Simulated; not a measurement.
Unnamed-code run on ZrCl₃ (P6_3/mcm, 8 atoms in the cell): self-consistent single point.

Computed with PBEsol, PAW files made with PBE (plane waves; the unnamed code), without spin polarisation.

```
CELL_PARAMETERS angstrom
      6.53576     0.00000     0.00000
     -3.26788     5.66013     0.00000
      0.00000     0.00000     6.04864
ATOMIC_POSITIONS crystal
  Zr 0.00000 0.00000 0.50000
  Zr 0.00000 0.00000 0.00000
  Cl 0.68589 0.00000 0.75000
  Cl 0.31411 0.00000 0.25000
  Cl 0.68589 0.68589 0.25000
  Cl 0.31411 0.31411 0.75000
  Cl 0.00000 0.68589 0.75000
  Cl 0.00000 0.31411 0.25000
```

Reference input (self-consistent single point, DFT, LDA (PW92), plane waves, PAW files made with PBE): kpoints.mp_grid.grid = 5 5 5; hamiltonian.xc = lda; hamiltonian.pseudopotentials = {kind: paw} (the program's default PAW files); scf.occupations.method = gaussian; scf.occupations.width = 0.1 eV. This run's input differs from it in these lines:

Unnamed-code input:
```diff
@@ -19,3 +19,3 @@
 hamiltonian:
-  xc: lda
+  xc: pbesol
   pseudopotentials:
```

Log, with long lists cut:

```
SCF iter   1: F=—  HF=-14648.830369 eV  |F-HF|=—  |Δ(HF+E_count)|=         —  Δρ=9.39e-2  dr2=7.35e1  ethr=3.10e-3  ⟨swp⟩=8.2  Hψ=2922  notcnv=0
all-band conjugate gradients solve this SCF's bands
preconditioner: auto → Resta (q_TF=auto, 2.226 Å⁻¹)
SCF iter   2: F=—  HF=-14637.231210 eV  |F-HF|=—  |Δ(HF+E_count)|=    1.16e1  Δρ=2.56e-2  dr2=2.59e0  ethr=3.10e-3  ⟨swp⟩=4.8  Hψ=1808  notcnv=0  defer=28
   [... lines left out ...]
SCF iter   6: F=—  HF=-14636.326332 eV  |F-HF|=—  |Δ(HF+E_count)|=   4.66e-3  Δρ=1.99e-4  dr2=1.06e-4  ethr=3.99e-6  ⟨swp⟩=2.1  Hψ=1123  notcnv=0  defer=37
SCF iter   7: F=—  HF=-14636.326652 eV  |F-HF|=—  |Δ(HF+E_count)|=   3.20e-4  Δρ=5.72e-5  dr2=1.34e-5  ethr=1.60e-7  ⟨swp⟩=2.1  Hψ=949  notcnv=0  defer=37
SCF iter   8: F=—  HF=-14636.326564 eV  |F-HF|=—  |Δ(HF+E_count)|=   8.76e-5  Δρ=1.71e-5  dr2=9.37e-7  ethr=2.03e-8  ⟨swp⟩=2.0  Hψ=955  notcnv=0  defer=37
SCF iter   9: F=-14636.326566 eV  HF=-14636.326566 eV  |F-HF|=5.86e-9  |Δ(HF+E_count)|=   2.24e-6  Δρ=4.15e-6  dr2=6.90e-8  ethr=1.52e-10  ⟨swp⟩=15.2  Hψ=3697  notcnv=0
SCF 1 converged in 9 iterations: F = -14636.326566 eV  dr2 = 6.90e-8
Free energy (F): -14636.326566 eV
Internal energy: -14636.326526 eV  (E = F + TS)
E sigma→0 (E₀):  -14636.326546 eV
Entropy (-TS):   -0.000041 eV (-0.005 meV/atom)
Fermi energy:    5.624359 eV
--- Forces (eV/Å), atoms counted from 1 ---
  atom   1  Zr    -0.00000000     0.00000000     0.00000000
  atom   2  Zr    -0.00000000     0.00000000     0.00000000
  atom   3  Cl     0.31237749     0.00000000     0.00000000
  atom   4  Cl    -0.31237749    -0.00000000     0.00000000
  atom   5  Cl     0.15618875     0.27052684     0.00000000
  atom   6  Cl    -0.15618875    -0.27052684     0.00000000
  atom   7  Cl    -0.15618875     0.27052684     0.00000000
  atom   8  Cl     0.15618875    -0.27052684     0.00000000
--- Stress (GPa, compression-positive) ---
       -1.151340       0.000000       0.000000
        0.000000      -1.151340       0.000000
        0.000000       0.000000      -1.743357
  P = ⅓ Tr σ = -1.3487 GPa (-13.487 kbar)
  The stress holds the Pulay correction. Without it, at fixed plane waves, as pw.x and ABINIT print it: P = -1.3539 GPa
```

The run converged in 9 iterations. Against the reference run the pressure goes from -3.12 to -1.35 GPa, the largest force goes from 0.466 to 0.312 eV/Å and the gap on the mesh goes from 0.437 to 0.496 eV. That gap is an artefact of the 5 × 5 × 5 mesh, which has no points on the zone face at kz = 1/2. There the screw axis makes the bands stick together in pairs, so with 66 electrons (33 filled bands) this structure is a metal without spin polarisation.

The starting cell comes from a database of computed structures (which also holds hypothetical and non-ambient phases and stackings), without a prior relaxation at this level. The unnamed code's pressure includes its estimate of the finite-basis (Pulay) stress.
